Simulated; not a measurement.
```
ZrO2
1.0
    0.00000     2.53205     2.53205
    2.53205     0.00000     2.53205
    2.53205     2.53205     0.00000
Zr O
1 2
Direct
  0.00000   0.00000   0.00000
  0.25000   0.25000   0.25000
  0.75000   0.75000   0.75000
```

Level of theory: PBEsol, rigid bands (plane waves, PAW, scalar-relativistic). Cell: cell and atoms relaxed with PBEsol.

Task: Predict the electron conductivity mass (n e² τ/σ) at 300 K, by direction if it differs.

Result: 0.92 mₑ.

Task: Predict the hole conductivity mass (n e² τ/σ) at 300 K, by direction if it differs.

Result: 0.72 mₑ.

Task: And the band gap?

Result: 3.33 eV at this level; semilocal functionals usually fall short of the measured gap.

Rigid bands, one relaxation time for all states, no polarons. Spin-orbit coupling is left out; where it splits the top of the valence band it changes the hole mass and lowers the gap by about a third of the splitting.

ZrO2 (Fm-3m) is not the form stable at room temperature and pressure; it is the high-temperature cubic form, held here in the ideal fluorite structure by symmetry. Without thermal motion this structure is unstable and distorts towards the tetragonal form.
